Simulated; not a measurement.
Thickness series in SiC

The parent structure is SiC in the wurtzite structure (space group P6_3mc, No. 186).

```yaml
crystal:
  lattice:
    - [3.09192, 0.00000, 0.00000]
    - [-1.54596, 2.67768, 0.00000]
    - [0.00000, 0.00000, 5.07421]
  atoms:
    - { symbol: Si, position: [0.66667, 0.33333, 0.00052] }
    - { symbol: Si, position: [0.33333, 0.66667, 0.50052] }
    - { symbol: C, position: [0.66667, 0.33333, 0.62468] }
    - { symbol: C, position: [0.33333, 0.66667, 0.12468] }
```

Cartesian axes are those of the cell as printed.

Free-standing slabs (4 atom(s) a layer) normal to the y axis with 15 Å of vacuum; in-plane cell held at bulk.

Method: PBE (PAW; 420 eV plane waves; no spin-orbit coupling), earlier PAW set.

Notes on the quantities. excess energy per area of both faces: slab less bulk energy over the cell's area: twice a surface energy.

```tsv
variant	band gap	gap character	excess energy per area of both faces	shortest interatomic distance	smallest direct gap
base	2.31 eV	–	–	1.893 Å	3.95 eV
1 layer	2.64 eV	indirect, Γ–X (62 % along) → U	–	1.734 Å	2.84 eV
2 layers	1.23 eV	indirect, Γ–X (33 % along) → X–U (60 % along)	4.40 J/m²	1.745 Å	2.03 eV
3 layers	1.39 eV	indirect, k = (0.091, 0, 0) in the run's primitive reciprocal basis → U	4.64 J/m²	1.738 Å	1.88 eV
4 layers	1.40 eV	indirect, k = (0.091, 0, 0) in the run's primitive reciprocal basis → X–U (80 % along)	4.68 J/m²	1.737 Å	1.83 eV
```

Slab and bulk use different k-meshes, which limits the precision of the excess energy. Whether these cells are dynamically stable was not tested. Labels are those of the standard path for the cell's own space group.
